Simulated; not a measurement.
Response to strain in Be2C

Consider Be2C (space group Fm-3m, No. 225; a = 4.311 Å). Axes: x, y, z lie along the cube axes.

Strains are applied to the cell and any free atomic positions relax.

All numbers come from PBEsol (plane waves to 420 eV, PAW, scalar-relativistic without spin-orbit coupling).

Notes on the quantities. energy relative to the base: free energy F; pressure: mean of the normal stresses, compression positive.

```json
[
 {"variant": "base", "shortest interatomic distance": "1.867 Å", "band gap": "1.08 eV", "energy relative to the base": "0 meV/atom", "smallest direct gap": "4.12 eV", "pressure": "0.01 GPa"},
 {"variant": "tensor shear ε_xy = +0.57 %", "shortest interatomic distance": "1.859 Å", "band gap": "1.05 eV", "energy relative to the base": "+0.6 meV/atom", "smallest direct gap": "3.97 eV", "pressure": "0.04 GPa"},
 {"variant": "tensor shear ε_xy = +1.71 %", "shortest interatomic distance": "1.844 Å", "band gap": "0.97 eV", "energy relative to the base": "+5.2 meV/atom", "smallest direct gap": "3.69 eV", "pressure": "0.32 GPa"},
 {"variant": "tensor shear ε_xy = +0.29 %", "shortest interatomic distance": "1.863 Å", "band gap": "1.07 eV", "energy relative to the base": "+0.1 meV/atom", "smallest direct gap": "4.04 eV", "pressure": "0.01 GPa"},
 {"variant": "tensor shear ε_xy = +1.43 %", "shortest interatomic distance": "1.847 Å", "band gap": "0.99 eV", "energy relative to the base": "+3.6 meV/atom", "smallest direct gap": "3.76 eV", "pressure": "0.22 GPa"},
 {"variant": "tensor shear ε_xy = +2.00 %", "shortest interatomic distance": "1.840 Å", "band gap": "0.94 eV", "energy relative to the base": "+7.1 meV/atom", "smallest direct gap": "3.62 eV", "pressure": "0.43 GPa"},
 {"variant": "tensor shear ε_xy = +0.86 %", "shortest interatomic distance": "1.855 Å", "band gap": "1.03 eV", "energy relative to the base": "+1.3 meV/atom", "smallest direct gap": "3.90 eV", "pressure": "0.08 GPa"},
 {"variant": "tensor shear ε_xy = +1.14 %", "shortest interatomic distance": "1.851 Å", "band gap": "1.01 eV", "energy relative to the base": "+2.3 meV/atom", "smallest direct gap": "3.83 eV", "pressure": "0.14 GPa"}
]
```

No phonon test of stability was made.

The program is a code for electronic structure.
